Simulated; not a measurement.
**A computed series for GaN: response to strain**

The parent structure is GaN in the zinc blende structure (space group F-43m, No. 216; a = 4.498 Å). Axes: x, y, z lie along the cube axes.

Strains are applied to the cell and any free atomic positions relax; under biaxial strain the out-of-plane vector relaxes too.

The values are results of PBEsol, PAW, 420 eV (no spin-orbit coupling), not measurements.

Notes on the quantities. energy relative to the base: free energy F.

```json
[
 {"biaxial strain, plane normal [111], relaxed out of plane (%)": "0", "energy relative to the base (meV/atom)": "0.0"},
 {"biaxial strain, plane normal [111], relaxed out of plane (%)": "0.42", "energy relative to the base (meV/atom)": "0.6"},
 {"biaxial strain, plane normal [111], relaxed out of plane (%)": "0.83", "energy relative to the base (meV/atom)": "2.1"},
 {"biaxial strain, plane normal [111], relaxed out of plane (%)": "1.25", "energy relative to the base (meV/atom)": "4.7"},
 {"biaxial strain, plane normal [111], relaxed out of plane (%)": "1.67", "energy relative to the base (meV/atom)": "?"},
 {"biaxial strain, plane normal [111], relaxed out of plane (%)": "2.08", "energy relative to the base (meV/atom)": "12.9"},
 {"biaxial strain, plane normal [111], relaxed out of plane (%)": "2.5", "energy relative to the base (meV/atom)": "18.4"}
]
```

Problem. Fit ΔE = Aε² + Bε³ (ε in %) to the rows shown and predict the withheld row.

Solution. Least squares on the printed values gives A = 3.11 and B = -0.067 meV/atom (largest residual 0.1 meV/atom); this predicts 8.4 meV/atom, and the run gives 8.4 meV/atom, in agreement.

No phonon test of stability was made. This is not the structure that GaN has at room temperature and ambient pressure.
